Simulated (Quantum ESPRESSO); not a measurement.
Quantum ESPRESSO run on ZnGa2O4 (Fd-3m, 14 atoms in the cell): self-consistent single point.

Method: PBE+U, PseudoDojo standard norm-conserving (PBE) pseudopotentials (plane waves; Quantum ESPRESSO).

```xyz
14
Lattice="-4.1129 0.0000 4.1129 0.0000 4.1129 4.1129 -4.1129 4.1129 0.0000" Properties=species:S:1:pos:R:3 pbc="T T T"
Zn     0.0000     0.0000     0.0000
Zn    -2.0565     2.0565     2.0565
Ga    -5.1412     3.0847     3.0847
Ga    -3.0847     5.1412     3.0847
Ga    -3.0847     3.0847     5.1412
Ga    -5.1412     5.1412     5.1412
O     -3.1834     5.0425     5.0425
O     -5.2399     7.0989     5.2399
O     -5.0425     5.0425     3.1834
O     -7.0989     5.2399     5.2399
O     -3.1834     3.1834     3.1834
O     -7.0989     7.0989     7.0989
O     -5.0425     3.1834     5.0425
O     -5.2399     5.2399     7.0989
```

Reference input (self-consistent single point, DFT, PBE, plane waves, PseudoDojo standard norm-conserving (PBE) pseudopotentials): ecutwfc = 85 Ry; occupations = smearing; smearing = gaussian; degauss = 0.0036749 Ry; potentials = {Zn: Zn.upf, Ga: Ga.upf, O: O.upf}; K_POINTS = automatic 3 3 3 0 0 0; conv_thr = 1e-09 Ry. This run's input differs from it in these lines:

```diff
@@ -42,2 +42,4 @@
 3 3 3  0 0 0
+HUBBARD {ortho-atomic}
+U Zn-3d 8
```

Output (repeated stretches shortened):

```
     Self-consistent Calculation

     iteration #  1     ecut=    85.00 Ry     beta= 0.70

     =================== HUBBARD OCCUPATIONS ===================
     ------------------------ ATOM    1 ------------------------
     Tr[ns(  1)] =   9.97971
     eigenvalues:
       0.997  0.997  0.997  0.999  0.999
     ------------------------ ATOM    2 ------------------------
     Tr[ns(  2)] =   9.97971
     eigenvalues:
       0.997  0.997  0.997  0.999  0.999

     Number of occupied Hubbard levels =   19.9594

     total energy              =   -1711.69902320 Ry
     estimated scf accuracy    <       2.95679240 Ry

     iteration #  2     ecut=    85.00 Ry     beta= 0.70

     total energy              =   -1712.55205368 Ry
     estimated scf accuracy    <       2.53784516 Ry

     iteration #  3     ecut=    85.00 Ry     beta= 0.70

     total energy              =   -1713.02552966 Ry
     estimated scf accuracy    <       0.01244392 Ry

   [... 4 blocks of this kind left out ...]

     iteration #  8     ecut=    85.00 Ry     beta= 0.70

     total energy              =   -1713.03079796 Ry
     estimated scf accuracy    <       0.00000004 Ry

     iteration #  9     ecut=    85.00 Ry     beta= 0.70
     End of self-consistent calculation

     =================== HUBBARD OCCUPATIONS ===================
     ------------------------ ATOM    1 ------------------------
     Tr[ns(  1)] =   9.98293
     eigenvalues:
       0.998  0.998  0.998  0.999  0.999
     ------------------------ ATOM    2 ------------------------
     Tr[ns(  2)] =   9.98293
     eigenvalues:
       0.998  0.998  0.998  0.999  0.999

     Number of occupied Hubbard levels =   19.9659

     the Fermi energy is    10.7087 ev

!    total energy              =   -1713.03079797 Ry
     estimated scf accuracy    <          7.5E-10 Ry
     smearing contrib. (-TS)   =      -0.00000000 Ry
     internal energy E=F+TS    =   -1713.03079797 Ry

     Hubbard energy            =       0.01001665 Ry

     convergence has been achieved in   9 iterations

   [... lines left out ...]

     Total force =     0.055610     Total SCF correction =     0.000059

          total   stress  (Ry/bohr**3)                   (kbar)     P=      171.05
   0.00116276  -0.00000000  -0.00000000          171.05       -0.00       -0.00
  -0.00000000   0.00116276   0.00000000           -0.00      171.05        0.00
  -0.00000000   0.00000000   0.00116276           -0.00        0.00      171.05

   JOB DONE.
```

The run converged in 9 iterations. Against the reference run the pressure goes from 16.64 to 17.10 GPa, the largest force goes from 0.606 to 0.506 eV/Å and the gap on the mesh goes from 2.982 to 3.162 eV.

The starting cell has typed, rounded lattice constants, without a prior relaxation at this level. Its lattice was rescaled by a random factor within 2.5 % of one. Spin polarisation is off. The U value is a test value. With a pressure of about 17 GPa the cell is away from its equilibrium volume at this level.

Cost on one core of a shared machine: roughly 2 min.
